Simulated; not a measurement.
## Cs3Bi: response to strain

The reference is Cs₃Bi (space group Fm-3m, No. 225; a = 9.511 Å; a model cell, its experimental status unchecked). Axes: x, y, z lie along the cube axes.

Strains are applied to the cell and any free atomic positions relax; under biaxial strain the out-of-plane vector relaxes too.

Levels (PAW): PBE (420 eV, no spin-orbit coupling); r2SCAN (500 eV, spin-orbit coupling left out).

The base cell above is that of PBE; each level relaxes its own structures.

Notes on the quantities. pressure: mean of the normal stresses, compression positive.

| case | pressure, PBE | pressure, r2SCAN |
|---|---|---|
| biaxial strain +0.16 %, plane normal [001], relaxed out of plane | -0.01 GPa | -0.01 GPa |
| biaxial strain +2.60 %, plane normal [001], relaxed out of plane | -0.12 GPa | -0.14 GPa |
| isotropic strain −4.56 % | 1.61 GPa | 2.01 GPa |
| isotropic strain −2.88 % | 0.89 GPa | 1.12 GPa |
| isotropic strain −1.85 % | 0.53 GPa | 0.66 GPa |
| uniaxial strain ε_xx = −0.60 % | 0.05 GPa | 0.07 GPa |
| uniaxial strain ε_xx = +3.22 % | -0.25 GPa | -0.30 GPa |
| tensor shear ε_xy = +3.28 % | 0.06 GPa | 0.07 GPa |
| strain tensor (xx, yy, zz, yz, xz, xy) = (−0.99, −0.99, +1.09, −0.45, +1.02, −0.30) % | 0.08 GPa | 0.11 GPa |
| strain tensor (xx, yy, zz, yz, xz, xy) = (+0.41, +0.48, −1.57, −0.21, −0.16, −0.31) % | 0.06 GPa | 0.08 GPa |
| strain tensor (xx, yy, zz, yz, xz, xy) = (+0.41, −2.21, −1.83, −0.66, −0.64, +0.18) % | 0.34 GPa | 0.42 GPa |

The two levels differ by at most about 0.40 GPa. Near ties aside, they put the cases in the same order.

Whether these cells are dynamically stable was not tested.
